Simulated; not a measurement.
Consider TaN in the rock salt structure (space group Fm-3m, No. 225; a = 4.4170 Å). Axes: x, y, z lie along the cube axes.

Method: PBE, PAW, cutoff 420 eV, no spin-orbit coupling.

Base values:

| Quantity | Result |
|---|---|
| Pressure | 0.0 GPa |

One thing is altered: strain tensor (xx, yy, zz, yz, xz, xy) = (+0.34, +0.94, −0.56, −0.79, −0.34, −0.82) %, atoms relaxed at fixed cell.

### Question
Estimate the effect on the energy relative to the base.

### Answer
The energy goes up by 3.6 meV/atom.

### Question
What does the calculation give for the pressure after the change?

### Answer
The pressure (mean of the normal stresses, compression positive) goes from zero to -2.1 GPa.

Without a gap, meshes like the base's 18×18×18 leave anisotropic stresses uncertain by several tenths of a GPa, and small strain energies with them. Stability against distortions was not tested. All final runs are without spin polarisation. This is not the structure that TaN has at room temperature and ambient pressure.
